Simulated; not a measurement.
Start from InP in the zinc blende structure (space group F-43m, No. 216; a = 5.960 Å).

(Cell as relaxed with PBE.)

Levels (PAW, earlier PAW set): PBE (420 eV, no spin-orbit coupling); r2SCAN (500 eV, scalar-relativistic without spin-orbit coupling).

Each level relaxes its own structure.

| base | PBE | r2SCAN |
|---|---|---|
| volume per atom | 26.46 Å³ | 25.77 Å³ |
| lattice parameter a | 5.960 Å | 5.907 Å |
| band gap | 0.44 eV | 1.02 eV |

Now apply this change: full substitution In → Cd, then cell and atoms are relaxed.

| quantity | PBE | r2SCAN |
|---|---|---|
| shortest interatomic distance | 2.559 Å | 2.538 Å |
| band gap | zero | zero |

PBE's shortest interatomic distance lies 0.021 Å above r2SCAN's (0.8 %); the two agree on the band gap. Neither level is exact; r2SCAN is the comparison here, not a measurement.

Whether these cells are dynamically stable was not tested. As relaxed here, CdP is a hypothetical phase, not in the database extracts checked. The final runs are not spin-polarised. An odd electron count without spin: CdP.
